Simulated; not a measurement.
C, element substitutions

Start from C in the diamond structure (space group Fd-3m, No. 227; a = 3.5603 Å).

Each row replaces one element on all its sites; cell and atoms are relaxed.

Computed with an electronic-structure code, r2SCAN, PAW, cutoff 500 eV, scalar-relativistic without spin-orbit coupling, earlier PAW set.

| case | shortest interatomic distance | density |
|---|---|---|
| base | 1.542 Å | 3.54 g/cm³ |
| C → S | 2.494 Å | [?] |
| C → P | [?] | 2.57 g/cm³ |
| C → Au | 2.631 Å | [?] |
| C → Be | 2.135 Å | 1.00 g/cm³ |

Question: Complete the table.

Answer: 
- C → S, density: 2.23 g/cm³
- C → P, shortest interatomic distance: 2.352 Å
- C → Au, density: 11.67 g/cm³

No phonon test of stability was made. As relaxed here, S, P, Au and Be are hypothetical phases, not in the database extracts checked.
